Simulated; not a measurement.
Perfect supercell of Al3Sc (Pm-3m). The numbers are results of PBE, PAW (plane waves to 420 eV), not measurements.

Input:

Input:
```yaml
crystal:
  lattice:
    - [4.10603824, 0.0, 0.0]
    - [0.0, 4.10603824, 0.0]
    - [0.0, 0.0, 4.10603824]
  atoms:
    - { symbol: Sc, position: [0.0, 0.0, 0.0] }
    - { symbol: Al, position: [0.0, 0.5, 0.5] }
    - { symbol: Al, position: [0.5, 0.0, 0.5] }
    - { symbol: Al, position: [0.5, 0.5, 0.0] }
  supercell: [2, 2, 2]
basis:
  ecutwfc: 420
  ecutrho_ratio: 4
  xc_grid: 2
kpoints:
  mp_grid: { grid: [5, 5, 5], shift: [0.0, 0.0, 0.0] }
hamiltonian:
  xc: pbe
  dispersion: none
  pseudopotentials: { kind: paw }
scf:
  n_extra_bands: 26
  occupations: { method: fermi_dirac, width: 0.05 }
checkpoint:
  read: host.run
  write: host.mesh.run
  write_every: 1000
  write_wavefunctions: false
output:
  forces: true
  eigenvalues: true
  eigenstates:
    kpoints:
      - [0.0, 0.0, 0.0]
    e_range: [-1.0, 1.0]
    localisation: true
```

Output (later SCF tables left out, long numbers rounded):

```
WARN dft: RAYON_NUM_THREADS=4 ignored (pool sized by the plan → 4); use --threads N
Pseudopotentials: kind: paw
Pseudopotential: Sc, paw, valence charge 11
Pseudopotential: Al, paw, valence charge 3
Functional definition: PBE
Crystal: 32 atoms, lattice volume = 553.808 Å³
Basis set: ecut = 420 eV, 10827 PW (Γ), exchange–correlation on 120×120×120 points (8 copies of the dense FFT grid, shifted against one another)
Bands: 106, of which v1, the nominal top of the filled ones, is band 80 counted from 1 (79 counted from 0)
Symmetry: 384 space group operations
Space group: Pm-3m (ITA 221), of the structure as read, at distance tolerance 8.2e-5 Å
k-points: 10 of 125
Initial density: read from a saved state, or passed on in memory by an earlier SCF of this step, an earlier step, the calling program or the single point that …
Stability of the state it starts from, as read at its close in the unpolarized treatment …
Initial wavefunctions: pseudopotential atomic-orbital guess
Eigensolver: davidson
Functional: x = pbe(κ = 0.804, μ = 0.219515), c = pbe(β = 0.066725)
iter 1 solved again at ethr=1.76e-7 eV; its pass at ethr=3.10e-3 eV (dr2=2.81e-4 eV) is discarded
SCF iter   1: F=—  HF=-30001.103245 eV  |F-HF|=—  |Δ(HF+E_count)|=         —  Δρ=1.80e-6  dr2=1.18e-8  ethr=1.76e-7  ⟨swp⟩=5.2  Hψ=8375  notcnv=0
all-band conjugate gradients solve this SCF's bands
preconditioner: auto → Kerker (q_TF=auto, 2.218 Å⁻¹)
SCF iter   2: F=—  HF=-30001.103101 eV  |F-HF|=—  |Δ(HF+E_count)|=   1.45e-4  Δρ=1.07e-6  dr2=4.62e-9  ethr=7.38e-12  ⟨swp⟩=8.2  Hψ=4395  notcnv=0
SCF iter   3: F=-30001.103101 eV  HF=-30001.103101 eV  |F-HF|=2.18e-11  |Δ(HF+E_count)|=   1.96e-9  Δρ=1.71e-7  dr2=1.33e-10  ethr=2.89e-12  ⟨swp⟩=1.0  Hψ=2549  notcnv=0
SCF 1 converged in 3 iterations: F = -30001.103101 eV  dr2 = 1.33e-10
NSCF: frozen V_eff on 1 k-points
SCF converged after 3 iterations
Free energy (F): -30001.103101 eV
Harris-Foulkes:  -30001.103101 eV  (|F-HF|=2.18e-11)
Internal energy: -30001.014495 eV  (E = F + TS)
E sigma→0 (E₀):  -30001.058798 eV
Entropy (-TS):   -0.088606 eV (-2.769 meV/atom)
Fermi energy:    9.116593 eV
--- Per-component energies (eV) ---
  E_band       = -1023.857152
  E_kinetic    = 2659.481693
  E_local      = -8092.519530  (includes V_loc(G=0)·N_el)
  E_nonlocal   = 917.353911
  E_hartree    = 3130.371454
  E_xc         = -1798.517489
  E_vxc        = -1742.386843  (∫ρ·V_xc dr)
  E_paw        = -18867.427508  (= ΣΔE_a)
  E_vpaw       = -1026.528740  (= ΣTr[D̂ρ^β])
  E_aug_tail   = 0.000022  (compensation charges beyond the density's cutoff)
  E_ewald      = -7949.757048
  E_smearing   = -0.088606  (= −TS)
  E_closure    = 0.000000  (closes the sum)
  Σ components = -30001.103101   (vs F -30001.103101, Δ=0.00e0)
  [band-id]    e_kinetic+e_local+e_nonlocal+2·e_hartree+e_vxc+e_vpaw+e_augmentation_tail = -1023.856579   (vs E_band -1023.857152, Δ=5.73e-4)
--- Forces (eV/Å), atoms counted from 1 ---
  atom   1  Sc     0.00000000    -0.00000000     0.00000000
  atom   2  Al    -0.00000000    -0.00000000    -0.00000000
  atom   3  Al     0.00000000     0.00000000     0.00000000
  atom   4  Al     0.00000000     0.00000000     0.00000000
  atom   5  Sc     0.00000000    -0.00000000     0.00000000
  atom   6  Al    -0.00000000    -0.00000000    -0.00000000
  atom   7  Al     0.00000000     0.00000000    -0.00000000
  atom   8  Al     0.00000000    -0.00000000    -0.00000000
  atom   9  Sc     0.00000000    -0.00000000    -0.00000000
  atom  10  Al    -0.00000000     0.00000000     0.00000000
  atom  11  Al     0.00000000     0.00000000    -0.00000000
  atom  12  Al     0.00000000    -0.00000000     0.00000000
  atom  13  Sc     0.00000000     0.00000000    -0.00000000
  atom  14  Al     0.00000000     0.00000000     0.00000000
  atom  15  Al     0.00000000     0.00000000     0.00000000
  atom  16  Al     0.00000000     0.00000000    -0.00000000
  atom  17  Sc     0.00000000     0.00000000    -0.00000000
  atom  18  Al    -0.00000000    -0.00000000    -0.00000000
  atom  19  Al    -0.00000000    -0.00000000     0.00000000
  atom  20  Al    -0.00000000     0.00000000    -0.00000000
  atom  21  Sc     0.00000000     0.00000000    -0.00000000
  atom  22  Al     0.00000000    -0.00000000    -0.00000000
  atom  23  Al    -0.00000000    -0.00000000    -0.00000000
  atom  24  Al    -0.00000000    -0.00000000    -0.00000000
  atom  25  Sc     0.00000000     0.00000000    -0.00000000
  atom  26  Al    -0.00000000     0.00000000     0.00000000
  atom  27  Al    -0.00000000     0.00000000    -0.00000000
  atom  28  Al    -0.00000000    -0.00000000    -0.00000000
  atom  29  Sc     0.00000000    -0.00000000    -0.00000000
  atom  30  Al    -0.00000000     0.00000000    -0.00000000
  atom  31  Al    -0.00000000     0.00000000    -0.00000000
  atom  32  Al     0.00000000     0.00000000     0.00000000
  max |Σ_I F_I| component: 2.49e-26 eV/Å
--- Band table (eV; the first three rows and the last of 10) ---
  k-point 0: bands = [bands 69 to 90 of 106] ["7.4108", "7.6594", "7.6594", "7.6594", "8.5785", "8.5785", "8.5785", "8.5785", "8.5785", "8.5785", "9.8902", "9.8902", "9.8902", "10.0284", "10.0821", "10.0821", "10.0821", "10.0821", "10.0821", "10.0821", "10.2953", "10.2953"]
  k-point 1: bands = [bands 69 to 90 of 106] ["7.4746", "7.4797", "7.4797", "7.8285", "8.2958", "8.2958", "8.3712", "8.3712", "8.6536", "8.6536", "8.9969", "9.7065", "9.7065", "9.8893", "9.9695", "9.9695", "10.0877", "10.0877", "10.2110", "10.2110", "10.2168", "10.3205"]
  k-point 2: bands = [bands 69 to 90 of 106] ["7.3770", "7.6606", "7.6606", "7.6799", "7.6823", "7.6823", "8.0002", "8.0002", "8.4624", "8.8759", "8.8759", "9.1334", "9.2357", "9.2357", "9.9662", "9.9662", "10.1277", "10.1277", "10.2249", "10.2249", "10.2880", "10.2880"]
  k-point 9: bands = [bands 69 to 90 of 106] ["7.3355", "7.7452", "7.7452", "7.7452", "8.0469", "8.0469", "8.0469", "8.3211", "8.3211", "8.3211", "8.4056", "8.4056", "8.9068", "9.8034", "9.8034", "9.8034", "10.4588", "10.4588", "10.4955", "10.4955", "10.4955", "10.7891"]
```
